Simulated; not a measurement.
## ZnS, response to strain

Start from ZnS in the wurtzite structure (space group P6_3mc, No. 186).

```yaml
crystal:
  lattice:
    - [3.84528, 0.00000, 0.00000]
    - [-1.92264, 3.33011, 0.00000]
    - [0.00000, 0.00000, 6.30521]
  atoms:
    - { symbol: Zn, position: [0.33333, 0.66667, 0.00023] }
    - { symbol: Zn, position: [0.66667, 0.33333, 0.50023] }
    - { symbol: S, position: [0.33333, 0.66667, 0.37477] }
    - { symbol: S, position: [0.66667, 0.33333, 0.87477] }
```

Cartesian axes are those of the cell as printed.

Strains are applied to the cell and any free atomic positions relax.

Calculations: PBE, PAW, 420 eV (spin-orbit coupling left out).

```csv
case,largest internal atomic displacement,electron mass,hole mass
base,–,"0.16 mₑ along c, 0.18 mₑ across (at Γ)",–
uniaxial strain ε_xx = −3.00 %,0.029 Å,"0.19 mₑ along x, 0.18 mₑ along y, 0.16 mₑ along z (at Γ)","0.18 mₑ along x, 1.7 mₑ across (at Γ)"
uniaxial strain ε_xx = −2.40 %,0.022 Å,"0.16 mₑ along z, 0.19 mₑ across (at Γ)","0.18 mₑ along x, 1.7 mₑ across (at Γ)"
uniaxial strain ε_xx = −1.80 %,0.016 Å,"0.16 mₑ along z, 0.18 mₑ across (at Γ)","0.18 mₑ along x, 1.7 mₑ across (at Γ)"
uniaxial strain ε_xx = −1.20 %,0.013 Å,"0.16 mₑ along z, 0.18 mₑ across (at Γ)","0.17 mₑ along x, 1.7 mₑ across (at Γ)"
uniaxial strain ε_xx = −0.60 %,–,"0.16 mₑ along z, 0.18 mₑ across (at Γ)","0.17 mₑ along x, 1.7 mₑ across (at Γ)"
```

The levels and masses belong to the bands next to the band gap. Masses are band curvatures over ±0.01 Å⁻¹ around the edge. No phonon test of stability was made.
